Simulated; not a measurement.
DFT, PBE, plane waves, the program's default PAW files: fcc Cu, atoms displaced (Cu40), 40 atoms. Basis and mesh were picked for this test and aren't claimed converged.

```json
{
 "cell": "3.62, 3.62, 36.15 Å; 90, 90, 90°",
 "distance_to_the_nearest_atom": "2.46 to 2.53 Å",
 "task": "single point",
 "k mesh": "8×8×1",
 "hamiltonian.xc": "pbe",
 "kind_of_files": "paw",
 "scf.occupations.method": "fermi_dirac",
 "scf.occupations.width": "0.1 eV",
 "output.forces": "true",
 "memory maximum (--max-ram)": "200GiB",
 "accuracy": "medium (default)",
 "basis.precision": "auto (default)",
 "basis.xc_grid": "2 (default)",
 "scf.eigensolver.kind": "auto (default)",
 "scf.convergence.dr2_threshold": "4.72416e-07 (default)",
 "scf.lower_state_search": "light (default)",
 "k-points after symmetry": "34",
 "bands_at_the_start": "420",
 "electrons": "760",
 "plane waves at Γ": "9193",
 "cutoff (eV)": "420",
 "FFT grid": "25×25×243",
 "symmetry_operations": "1"
}
```

It runs on a single node (AMD EPYC (Zen 5), 96 cores on 1 socket, no SMT, 12 L3 cache groups).

Times are wall-clock medians of two to five runs, from launch to exit, with nothing else on the machine. Processes are pinned to neighbouring cores unless said otherwise. Build: release build for x86-64 with AVX-512, one process with threads. Other compilers and libraries give other times. Scratch files lie in a memory file system.

All on 88 threads. Base settings, kept where nothing else is said: scf.mixing.algorithm = auto (default), scf.mixing.preconditioner = auto (default) (scf.mixing.beta not set). The settings tried:
- the base settings
- scf.mixing.preconditioner = kerker_dos
- scf.mixing.preconditioner = ldos
- scf.mixing.algorithm = anderson
- scf.mixing.preconditioner = none
- scf.mixing.algorithm = broyden, scf.mixing.preconditioner = kerker
- scf.mixing.algorithm = broyden
- scf.mixing.algorithm = msr1
- scf.mixing.algorithm = broyden, scf.mixing.beta = 0.1
- scf.mixing.algorithm = broyden, scf.mixing.preconditioner = none
- scf.mixing.preconditioner = kerker
- scf.mixing.preconditioner = local_kerker

Name the extremes: fewest SCF iterations, shortest time, and any that don't converge.

Fewest SCF iterations, with those close behind: scf.mixing.preconditioner = ldos (7); the base settings (8); scf.mixing.preconditioner = kerker_dos (8). Shortest time: scf.mixing.preconditioner = ldos, 11 s; level within 8 % or the scatter of repeats: the base settings; scf.mixing.preconditioner = kerker_dos. All converged. In the base run the program took: scf.mixing.algorithm MSR1, scf.mixing.preconditioner Kerker, scf.eigensolver.kind band_cg, --slots 34, --kpoint-pools 1. These names don't describe the automatic choice in full: with msr1 or kerker set by hand, the run takes 11 iterations instead of 8.

```csv
setting,SCF iterations,applications of H to a band,wall time
scf.mixing.preconditioner = ldos,7,216316,11 s
scf.mixing.preconditioner = kerker_dos,8,238457,12 s
the base settings,8,235551,12 s
scf.mixing.preconditioner = local_kerker,14,289088,15 s
scf.mixing.algorithm = broyden,11,321767,16 s
"scf.mixing.algorithm = broyden, scf.mixing.preconditioner = kerker",11,321767,16 s
scf.mixing.algorithm = msr1,11,327660,16 s
scf.mixing.preconditioner = kerker,11,327660,16 s
scf.mixing.algorithm = anderson,13,348444,17 s
"scf.mixing.algorithm = broyden, scf.mixing.beta = 0.1",13,413935,19 s
scf.mixing.preconditioner = none,24,428449,23 s
"scf.mixing.algorithm = broyden, scf.mixing.preconditioner = none",31,559973,30 s
```

11 planned settings were not run, for want of time.

Keys are those of the program.
